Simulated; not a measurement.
Worked example: self-consistent single point of LaAl2 (Fd-3m, 6 atoms in the cell) in the unnamed code.

Method of the run: LDA (PW92), PAW files made with PBE (plane waves; the unnamed code).

```yaml
crystal:
  lattice:
    - [0.00000, 4.06447, 4.06447]
    - [4.06447, 0.00000, 4.06447]
    - [4.06447, 4.06447, 0.00000]
  atoms:
    - { symbol: La, position: [0.00000, 0.00000, 0.00000] }
    - { symbol: La, position: [0.25000, 0.25000, 0.25000] }
    - { symbol: Al, position: [0.62500, 0.62500, 0.62500] }
    - { symbol: Al, position: [0.12500, 0.62500, 0.62500] }
    - { symbol: Al, position: [0.62500, 0.62500, 0.12500] }
    - { symbol: Al, position: [0.62500, 0.12500, 0.62500] }
```

Reference input (self-consistent single point, DFT, PBEsol, plane waves, PAW files made with PBE): kpoints.mp_grid.grid = 5 5 5; hamiltonian.xc = pbesol; hamiltonian.pseudopotentials = {kind: paw} (the program's default PAW files); scf.occupations.method = gaussian; scf.occupations.width = 0.272 eV. This run's input differs from it in these lines:

Unnamed-code input:
```diff
@@ -16,3 +16,3 @@
 hamiltonian:
-  xc: pbesol
+  xc: lda
   pseudopotentials: { paw: { folder: ./paw }, kind: paw }
```

The program printed (abridged):

```
SCF iter   1: F=—  HF=-14207.585809 eV  |F-HF|=—  |Δ(HF+E_count)|=         —  Δρ=2.04e-2  dr2=1.16e0  ethr=3.10e-3  ⟨swp⟩=5.6  Hψ=1166  notcnv=0
all-band conjugate gradients solve this SCF's bands
preconditioner: auto → Kerker (q_TF=auto, 2.170 Å⁻¹)
SCF iter   2: F=—  HF=-14207.290259 eV  |F-HF|=—  |Δ(HF+E_count)|=   2.96e-1  Δρ=1.29e-2  dr2=4.07e-1  ethr=3.10e-3  ⟨swp⟩=1.0  Hψ=310  notcnv=0
SCF iter   3: F=—  HF=-14207.120909 eV  |F-HF|=—  |Δ(HF+E_count)|=   1.69e-1  Δρ=2.07e-3  dr2=5.64e-3  ethr=1.20e-3  ⟨swp⟩=2.7  Hψ=391  notcnv=0
SCF iter   4: F=—  HF=-14207.119040 eV  |F-HF|=—  |Δ(HF+E_count)|=   1.87e-3  Δρ=4.72e-4  dr2=4.13e-4  ethr=1.66e-5  ⟨swp⟩=2.0  Hψ=390  notcnv=0
SCF iter   5: F=—  HF=-14207.118874 eV  |F-HF|=—  |Δ(HF+E_count)|=   1.66e-4  Δρ=8.62e-5  dr2=7.18e-6  ethr=1.21e-6  ⟨swp⟩=2.9  Hψ=395  notcnv=0
SCF iter   6: F=—  HF=-14207.118879 eV  |F-HF|=—  |Δ(HF+E_count)|=   4.58e-6  Δρ=1.32e-5  dr2=4.97e-7  ethr=2.11e-8  ⟨swp⟩=2.3  Hψ=396  notcnv=0  defer=1
SCF iter   7: F=-14207.118878 eV  HF=-14207.118878 eV  |F-HF|=3.74e-9  |Δ(HF+E_count)|=   1.19e-7  Δρ=2.50e-6  dr2=9.49e-9  ethr=2.94e-10  ⟨swp⟩=10.6  Hψ=1326  notcnv=0
SCF 1 converged in 7 iterations: F = -14207.118878 eV  dr2 = 9.49e-9
Free energy (F): -14207.118878 eV
Internal energy: -14206.979015 eV  (E = F + TS)
E sigma→0 (E₀):  -14207.048947 eV
Entropy (-TS):   -0.139863 eV (-23.311 meV/atom)
Fermi energy:    9.607637 eV
--- Forces (eV/Å), atoms counted from 1 ---
  atom   1  La     0.00000000     0.00000000    -0.00000000
   [... zero for the other atoms too ...]
--- Stress (GPa, compression-positive) ---
       -3.434853       0.000000       0.000000
        0.000000      -3.434853      -0.000000
        0.000000       0.000000      -3.434853
  P = ⅓ Tr σ = -3.4349 GPa (-34.349 kbar)
  The stress holds the Pulay correction. Without it, at fixed plane waves, as pw.x and ABINIT print it: P = -3.4499 GPa
```

The run converged in 7 iterations. Against the reference run the pressure goes from -1.75 to -3.43 GPa.

The starting cell comes from a database of computed structures (which also holds hypothetical and non-ambient phases and stackings), without a prior relaxation at this level. With a pressure of about -3 GPa the cell is away from its equilibrium volume at this level. The unnamed code's pressure includes its estimate of the finite-basis (Pulay) stress.
